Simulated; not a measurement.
# ZrN with two functionals, H interstitial (started 1.99 Å from the nearest host atom)

Take an 8-atom supercell of ZrN in the rock salt structure (space group Fm-3m, No. 225; a = 4.5952 Å) at its relaxed geometry as the base.

(Cell as relaxed with PBE.)

Levels (PAW, earlier PAW set): PBE (420 eV, scalar-relativistic without spin-orbit coupling); r2SCAN (500 eV, scalar-relativistic without spin-orbit coupling).

Each level relaxes its own structure.

Now apply this change: a neutral H interstitial (started 1.99 Å from the nearest host atom), atoms relaxed at fixed cell, starting from a slightly rattled geometry.

```csv
quantity,PBE,r2SCAN
pressure,7.1 GPa,?
final site of the added atom,4 Zr at 1.98 Å (tetrahedral),?
largest displacement of a host atom from its site in the perfect cell,0.13 Å,?
```

Question: What does r2SCAN give?

Answer: 
- pressure, r2SCAN: 7.3 GPa
- final site of the added atom, r2SCAN: 4 Zr at 1.97 Å (tetrahedral)
- largest displacement of a host atom from its site in the perfect cell, r2SCAN: 0.14 Å

PBE's pressure lies 0.27 GPa below r2SCAN's; they disagree on the final site of the added atom. Neither level is exact; r2SCAN is the comparison here, not a measurement.

In so small a cell the defect repeats every few ångströms: this is an ordered compound, not a dilute defect. All final runs are without spin polarisation. An odd electron count without spin: Zr4HN4 and ZrN.
